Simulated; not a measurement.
Cell of Sc-slab on GaN-ML (a run towards one local minimum of the spacing) (facing Sc atop N, held by symmetry; GaN-ML a predicted or substrate-bound sheet, here free; layers strained to one cell), atoms relaxed in a fixed cell:

```xyz
6
Lattice="3.2070 0.0000 0.0000 -1.6035 2.7774 0.0000 0.0000 0.0000 28.7500" Properties=species:S:1:pos:R:3 pbc="T T T"
Ga     0.0000     1.8516     9.3481
N      1.6035     0.9258     9.2154
Sc     1.6035     0.9258    11.5721
Sc     0.0000     0.0000    14.2775
Sc     1.6035     0.9258    16.8735
Sc     0.0000     0.0000    19.4133
```

Method: PBE+D3(BJ) (plane waves to 420 eV, PAW). Spin–orbit coupling is left out. Its k-point mesh 15×15×1, Fermi–Dirac width 0.05 eV. A dipole correction is on.

Problem. Give the plane-averaged electrostatic potential energy of an electron along the normal (the smooth PAW potential), about its mean over the cell, from 5 Å under the lowest atom to 5 Å over the highest.

Solution. 
```
z (Å) | V (eV)
    4.312 | ############################## 4.42
    4.600 | ############################## 4.42
    4.744 | ############################## 4.42
    5.031 | ############################## 4.42
    5.175 | ############################## 4.42
    5.462 | ############################## 4.42
    5.606 | ############################## 4.42
    5.894 | ############################## 4.42
    6.037 | ############################## 4.42
    6.325 | ############################## 4.41
    6.612 | ############################## 4.40
    6.756 | ############################## 4.39
    7.044 | ############################## 4.36
    7.187 | ############################## 4.33
    7.475 | ############################## 4.20
    7.619 | ############################# 4.08
    7.906 | ############################# 3.61
    8.194 | ########################### 2.48
    8.337 | ######################### 1.41
    8.625 | ################## -3.36
    8.769 | ############ -6.97
    9.056 | ## -13.04
    9.200 |  -14.33
    9.487 | ### -12.54
    9.631 | ####### -10.03
    9.919 | ############### -4.72
   10.206 | ##################### -1.34
   10.350 | ###################### -0.56
   10.637 | ##################### -1.46
   10.781 | ################## -2.87
   11.069 | ########### -7.27
   11.212 | ####### -9.84
   11.500 | ## -13.20
   11.787 | #### -11.87
   11.931 | ######## -9.62
   12.219 | ################ -4.29
   12.362 | #################### -2.11
   12.650 | ######################## 0.78
   12.794 | ######################### 1.43
   13.081 | ######################### 1.36
   13.225 | ######################## 0.62
   13.512 | ################### -2.46
   13.800 | ########### -7.44
   13.944 | ####### -10.13
   14.231 | ## -13.32
   14.375 | ## -13.07
   14.662 | ######## -9.16
   14.806 | ############# -6.41
   15.094 | #################### -1.76
   15.381 | ######################## 0.82
   15.525 | ######################### 1.24
   15.812 | ######################## 0.59
   15.956 | ###################### -0.59
   16.244 | ################ -4.48
   16.387 | ############ -7.11
   16.675 | #### -11.91
   16.819 | ## -13.03
   17.106 | ##### -11.43
   17.394 | ############# -6.38
   17.537 | ################# -3.82
   17.825 | ####################### -0.22
   17.969 | ######################## 0.76
   18.256 | ######################### 0.98
   18.400 | ####################### 0.25
   18.688 | ################## -2.96
   18.975 | ########## -8.15
   19.119 | ###### -10.80
   19.406 | # -13.58
   19.550 | ## -13.09
   19.837 | ######## -9.05
   19.981 | ############# -6.45
   20.269 | ################### -2.19
   20.412 | ###################### -0.63
   20.700 | ######################### 1.44
   20.987 | ########################### 2.64
   21.131 | ############################ 3.05
   21.419 | ############################# 3.61
   21.562 | ############################# 3.79
   21.850 | ############################# 4.03
   21.994 | ############################# 4.10
   22.281 | ############################## 4.20
   22.569 | ############################## 4.26
   22.712 | ############################## 4.28
   23.000 | ############################## 4.30
   23.144 | ############################## 4.30
   23.431 | ############################## 4.31
   23.575 | ############################## 4.32
   23.862 | ############################## 4.32
   24.006 | ############################## 4.32
   24.294 | ############################## 4.32
```
